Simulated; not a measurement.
A structure of (Hf,Ta)O(O,N) alloy cell HfTaNO3 (polar orthorhombic (Pca2_1) start) off equilibrium:

```yaml
crystal:
  lattice:
    - [0.01450, 4.91670, 4.99521]
    - [0.12376, -5.05597, 5.13363]
    - [5.29116, -5.04332, 0.14083]
  atoms:
    - { symbol: Hf, position: [0.27010, 0.96885, 0.02916] }
    - { symbol: Hf, position: [0.77010, 0.46885, 0.02916] }
    - { symbol: Ta, position: [0.21553, 0.52585, 0.96925] }
    - { symbol: Ta, position: [0.71553, 0.02585, 0.96925] }
    - { symbol: Hf, position: [0.73668, 0.00193, 0.46897] }
    - { symbol: Hf, position: [0.23668, 0.50193, 0.46897] }
    - { symbol: Ta, position: [0.75017, 0.49699, 0.53458] }
    - { symbol: Ta, position: [0.25017, 0.99699, 0.53458] }
    - { symbol: O, position: [0.40037, 0.96000, 0.37719] }
    - { symbol: O, position: [0.90037, 0.46000, 0.37719] }
    - { symbol: O, position: [0.22318, 0.66283, 0.62841] }
    - { symbol: O, position: [0.72318, 0.16283, 0.62840] }
    - { symbol: O, position: [0.53009, 0.34604, 0.12926] }
    - { symbol: O, position: [0.03009, 0.84605, 0.12926] }
    - { symbol: O, position: [0.09126, 0.30455, 0.85477] }
    - { symbol: O, position: [0.59126, 0.80454, 0.85477] }
    - { symbol: O, position: [0.84375, 0.64382, 0.72826] }
    - { symbol: O, position: [0.34375, 0.14383, 0.72826] }
    - { symbol: O, position: [0.90597, 0.08832, 0.27389] }
    - { symbol: O, position: [0.40597, 0.58832, 0.27389] }
    - { symbol: N, position: [0.12264, 0.86781, 0.77470] }
    - { symbol: N, position: [0.62264, 0.36781, 0.77470] }
    - { symbol: N, position: [0.63627, 0.85899, 0.23156] }
    - { symbol: N, position: [0.13627, 0.35899, 0.23156] }
```

Method: PBE (plane waves to 420 eV, PAW). Spin–orbit coupling is left out; the runs are not spin-polarised. Its k-point mesh 4×4×4, Fermi–Dirac width 0.01 eV.

**Question.** What forces act on the atoms (eV/Å, in the order given), and what is the pressure?

**Answer.** 
| atom | Fx | Fy | Fz |
|---|---|---|---|
| Hf1 | -0.111 | 0.102 | 0.081 |
| Hf2 | -0.111 | 0.102 | 0.081 |
| Ta3 | -0.018 | 0.304 | -0.060 |
| Ta4 | -0.018 | 0.304 | -0.060 |
| Hf5 | 0.132 | 0.199 | 0.113 |
| Hf6 | 0.132 | 0.199 | 0.113 |
| Ta7 | -0.261 | 0.313 | -0.188 |
| Ta8 | -0.261 | 0.313 | -0.188 |
| O9 | 0.032 | -0.215 | -0.271 |
| O10 | 0.032 | -0.215 | -0.271 |
| O11 | 0.150 | -0.257 | 0.247 |
| O12 | 0.150 | -0.257 | 0.247 |
| O13 | -0.122 | -0.291 | -0.177 |
| O14 | -0.122 | -0.291 | -0.177 |
| O15 | -0.036 | -0.076 | 0.270 |
| O16 | -0.036 | -0.076 | 0.270 |
| O17 | 0.008 | -0.148 | 0.034 |
| O18 | 0.008 | -0.148 | 0.034 |
| O19 | 0.030 | 0.015 | 0.028 |
| O20 | 0.030 | 0.015 | 0.028 |
| N21 | 0.081 | -0.192 | -0.065 |
| N22 | 0.081 | -0.192 | -0.065 |
| N23 | 0.116 | 0.247 | -0.013 |
| N24 | 0.116 | 0.247 | -0.013 |

Pressure: 0.19 GPa.
